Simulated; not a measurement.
# Response to strain in Be

Take Be in the hcp (Mg type) structure (space group P6_3/mmc, No. 194; a = 2.263 Å, c = 3.566 Å; relaxed with 0.1 eV smearing) as the base. Axes: x lies along a and z along c of the hexagonal cell.

Strains are applied to the cell and any free atomic positions relax.

Method: PBE, no spin-orbit coupling.

Notes on the quantities. energy relative to the base: free energy F; pressure: mean of the normal stresses, compression positive.

```
variant                      energy relative to the base  shortest interatomic distance  pressure
---------------------------  ---------------------------  -----------------------------  --------
base                                          0 meV/atom                        2.211 Å   0.0 GPa
tensor shear ε_xz = +2.00 %                          ___                        2.175 Å   0.1 GPa
tensor shear ε_xz = +0.57 %                          ___                        2.200 Å   0.0 GPa
tensor shear ε_xz = +1.43 %                +3.3 meV/atom                        2.185 Å   0.1 GPa
tensor shear ε_xz = +0.29 %                +0.1 meV/atom                        2.205 Å   0.0 GPa
tensor shear ε_xz = +0.86 %                          ___                        2.195 Å   0.0 GPa
tensor shear ε_xz = +1.14 %                +2.1 meV/atom                            ___   0.0 GPa
tensor shear ε_xz = +1.71 %                +4.8 meV/atom                        2.180 Å   0.1 GPa
```

Q: What belongs in the blanks?

A: 
- tensor shear ε_xz = +2.00 %, energy relative to the base: +6.5 meV/atom
- tensor shear ε_xz = +0.57 %, energy relative to the base: +0.5 meV/atom
- tensor shear ε_xz = +0.86 %, energy relative to the base: +1.2 meV/atom
- tensor shear ε_xz = +1.14 %, shortest interatomic distance: 2.190 Å

Stability against distortions was not tested.
